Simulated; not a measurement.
The parent structure is TaC in the rock salt structure (space group Fm-3m, No. 225; a = 4.4759 Å; relaxed with 0.1 eV smearing). Axes: x, y, z lie along the cube axes.

The values are results of PBE (PAW; 420 eV plane waves; no spin-orbit coupling), not measurements.

Before the change:

| Property | Value |
|---|---|
| Pressure | 0.0 GPa |
| Shortest interatomic distance | 2.238 Å |

It is then changed as follows: compressive biaxial strain of 3.41 % in the plane normal to [001], as in epitaxy on a mismatched substrate; the out-of-plane cell vector and the atoms relax.

Question: Estimate the effect on the pressure.

Answer: The pressure (mean of the normal stresses, compression positive) goes from zero to 22.6 GPa.

Question: What does the calculation give for the out-of-plane strain after the change?

Answer: The out-of-plane strain comes out as +1.24 %.

Question: Predict the new shortest interatomic distance.

Answer: The shortest interatomic distance falls by 0.076 Å to 2.162 Å.

Stability against distortions was not tested. The final runs are not spin-polarised. An odd electron count without spin: TaC.
